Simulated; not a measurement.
The reference is CaF₂ in the fluorite structure (space group Fm-3m, No. 225; a = 5.5108 Å). Axes: x, y, z lie along the cube axes.

Computed with PBE (plane waves to 420 eV, PAW, scalar-relativistic without spin-orbit coupling).

For the base:

```
Item                             Value
-----------------------------  -------
Smallest direct gap            7.39 eV
Band gap                       7.14 eV
Shortest interatomic distance  2.386 Å
```

One thing is altered: a free-standing slab of 3 layers (9 atoms, 3 a layer) is cut normal to [111], with 15 Å of vacuum and the in-plane cell held at bulk.

Q: Estimate the effect on the smallest direct gap, band gap and shortest interatomic distance.

A: The smallest direct gap drops by 0.57 eV to 6.82 eV; the band gap decreases by 0.53 eV, from 7.14 eV to 6.61 eV; the shortest interatomic distance shrinks by 0.015 Å, from 2.386 Å to 2.371 Å.

Stability against distortions was not tested.

The program is a first-principles code.
